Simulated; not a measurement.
The reference is ZrGe (space group Pnma, No. 62; a = 7.109 Å, b = 3.941 Å, c = 5.426 Å; a cell from a computed database, its experimental status unchecked). Axes: x, y, z lie along a, b, c of the conventional cell.

Computed with PBE, spin-orbit coupling left out, earlier PAW set.

Strains are applied to the cell and any free atomic positions relax; under biaxial strain the out-of-plane vector relaxes too.

One change was made to it. Results:

```csv
quantity,base,after
"pressure (mean of the normal stresses, compression positive)",0.0 GPa,0.7 GPa
band gap,zero,zero
shortest interatomic distance,2.671 Å,2.668 Å
```

Q: What was done to the base?
A. tensor shear ε_yz = +1.80 %
B. biaxial strain −0.76 %, plane normal [001], relaxed out of plane
C. uniaxial strain ε_xx = −0.58 %

A: C, uniaxial strain ε_xx = −0.58 %. For comparison, the shortest interatomic distance in the other runs: biaxial strain −0.76 %, plane normal [001], relaxed out of plane gives 2.657 Å; tensor shear ε_yz = +1.80 % gives 2.620 Å.

Without a gap, meshes like the base's 7×12×9 leave anisotropic stresses uncertain by several tenths of a GPa, and small strain energies with them. Whether these cells are dynamically stable was not tested. The final runs are not spin-polarised.
